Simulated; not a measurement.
## By hand: formation energy of CaTiO3 (Pnma) from the elements

We look at the formation energy of CaTiO3 (Pnma) from the elements. Reaction: Ti (hcp) + Ca (fcc) + 3/2 O2 (gas) → CaTiO3 (Pnma). A negative value means that the right-hand side lies lower. The value is per atom of the solid.

CaTiO3 (Pnma), 20 atoms in the cell; spin state with PBE: run without spin. Conventional cell: a = 5.4977 Å, b = 7.6806 Å, c = 5.3956 Å, α = 90.00°, β = 90.00°, γ = 90.00°.

The program with PAW potentials; structures come from PBE relaxations, nuclei static, no net charge. The program runs with its default PAW set. Other levels take these structures. The lattices are those relaxed with PBE, so at other levels the solids can be strained, which adds to the spread. Larger cells are relaxed from a start prepared with the learned potential CHGNet, on a coarser mesh till forces fall under 0.03 eV/Å, which some starts already meet.

Total energies of the cells in eV, at zero smearing width. They compare only within one column; the weights balance every element.

| cell | atoms | weight | PBE+D3(BJ) | PBEsol |
|---|---|---|---|---|
| CaTiO3 (Pnma) | 20 | +1 | -24113.88620 | -23834.84968 |
| Ti (hcp) | 2 | −2 | -5000.53140 | -4947.77045 |
| Ca (fcc) | 1 | −4 | -1817.09090 | -1793.72993 |
| O2 (gas) | 2 | −6 | -1129.94420 | -1116.56354 |

PBE+D3(BJ): (-24113.88620) − 2 × (-5000.53140) − 4 × (-1817.09090) − 6 × (-1129.94420) = -64.795 eV; dividing by 20 atoms gives -3.24 eV/atom.

PBEsol: (-23834.84968) − 2 × (-4947.77045) − 4 × (-1793.72993) − 6 × (-1116.56354) = -65.008 eV; dividing by 20 atoms gives -3.25 eV/atom.

What follows from the PBE+D3(BJ) value: A formula unit of CaTiO3 has 5 atoms, so it forms with -3.2397 × 5 = -16.198 eV, or -1562.9 kJ/mol at 96.485 kJ/mol per eV.
